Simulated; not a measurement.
## A computed series for GaSe: response to strain

Base system: GaSe in the beta-GaS type structure (space group P6_3/mmc, No. 194; layered, stacked along the Cartesian z axis).

```xyz
8
Lattice="3.7530 0.0000 0.0000 -1.8765 3.2502 0.0000 0.0000 0.0000 16.1176" Properties=species:S:1:pos:R:3 pbc="T T T"
Ga     0.0000     2.1668     2.8135
Ga     1.8765     1.0834    10.8723
Ga     1.8765     1.0834    13.3042
Ga     0.0000     2.1668     5.2453
Se     0.0000     2.1668     9.7135
Se     1.8765     1.0834     1.6547
Se     1.8765     1.0834     6.4041
Se     0.0000     2.1668    14.4630
```

Cartesian axes are those of the cell as printed.

Strains are applied to the cell and any free atomic positions relax; under biaxial strain the out-of-plane vector relaxes too.

Levels (PAW, earlier PAW set): r2SCAN+rVV10 (500 eV, no spin-orbit coupling); HSE06 (420 eV, scalar-relativistic without spin-orbit coupling).

```json
[
 {"biaxial strain, plane normal [001], relaxed out of plane (%)": "0", "band gap, r2SCAN+rVV10 (eV)": "1.47", "band gap, HSE06 (eV)": "1.89"},
 {"biaxial strain, plane normal [001], relaxed out of plane (%)": "1.47", "band gap, r2SCAN+rVV10 (eV)": "?", "band gap, HSE06 (eV)": "?"},
 {"biaxial strain, plane normal [001], relaxed out of plane (%)": "4.43", "band gap, r2SCAN+rVV10 (eV)": "0.46", "band gap, HSE06 (eV)": "0.84"},
 {"biaxial strain, plane normal [001], relaxed out of plane (%)": "4.59", "band gap, r2SCAN+rVV10 (eV)": "0.43", "band gap, HSE06 (eV)": "0.81"}
]
```

Fit E_g = E₀ + Dε (ε in %) to the rows shown and predict the withheld row.

Least squares on the printed values gives 

- r2SCAN+rVV10: E₀ = 1.47 eV, D = -227 meV per % of strain (largest residual 0.00 eV); this predicts 1.14 eV, and the run gives 1.11 eV, 0.03 lower
- HSE06: E₀ = 1.89 eV, D = -236 meV per % of strain (largest residual 0.00 eV); this predicts 1.54 eV, and the run gives 1.52 eV, 0.02 lower.

Single points use the geometry relaxed with r2SCAN+rVV10. Stability against distortions was not tested.
